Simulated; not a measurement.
**TiSi2 under a change: Si → Ru**

The parent structure is TiSi2 (space group Cmcm, No. 63; a = 3.527 Å, b = 13.523 Å, c = 3.566 Å).

Perturbation: full substitution Si → Ru; the structure is relaxed again.

Level of theory: plane-wave PAW DFT at the r2SCAN level (unnamed code 500 eV), no spin-orbit coupling, earlier PAW set. k-mesh 14×14×12 (Γ-centred); smearing 0.05 eV (Fermi–Dirac), for the changed cell.

```tsv
quantity	base	changed	shift
volume per atom	14.17 Å³	14.32 Å³	+0.15 Å³
density	4.06 g/cm³	9.66 g/cm³	+5.60 g/cm³
space group	Cmcm (No. 63)	Cmcm (No. 63)	–
band gap	zero	zero	–
```

Final structure:

```
CELL_PARAMETERS angstrom
      1.79797    -6.04349     0.00000
      1.79797     6.04349     0.00000
      0.00000     0.00000     3.95360
ATOMIC_POSITIONS crystal
  Ru 0.91152 0.08848 0.25000
  Ru 0.08848 0.91152 0.75000
  Ru 0.24970 0.75030 0.25000
  Ru 0.75030 0.24970 0.75000
  Ti 0.58926 0.41074 0.25000
  Ti 0.41074 0.58926 0.75000
```

Stability against distortions was not tested. As relaxed here, TiRu2 is a hypothetical phase, not in the database extracts checked. The final runs are not spin-polarised. TiRu2 changed shape or symmetry markedly on relaxing and may have left the parent's structure type.
